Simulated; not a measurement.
Base system: AgCl in the rock salt structure (space group Fm-3m, No. 225).

```
CELL_PARAMETERS angstrom
      0.00000     2.72374     2.72374
      2.72374     0.00000     2.72374
      2.72374     2.72374     0.00000
ATOMIC_POSITIONS crystal
  Ag 0.00000 0.00000 0.00000
  Cl 0.50000 0.50000 0.50000
```

Cartesian axes are those of the cell as printed.

Computed with DFT with PBEsol, PAW potentials and a 420 eV plane-wave cutoff, spin-orbit coupling left out.

For the base:

| Item | Result |
|---|---|
| Electron mass | 0.25 mₑ (at Γ) |

One thing is altered: tensile biaxial strain of 0.50 % in the plane normal to [001], as in epitaxy on a mismatched substrate; the out-of-plane cell vector and the atoms relax.

### Question
What happens to the electron mass?

### Answer
The electron mass stays 0.25 mₑ (at Γ).

### Question
What happens to the in-plane stress?

### Answer
The mean in-plane stress (compression positive) amounts to -0.3 GPa.

The levels and masses belong to the bands next to the band gap. Masses are band curvatures over ±0.01 Å⁻¹ around the edge. No phonon test of stability was made.
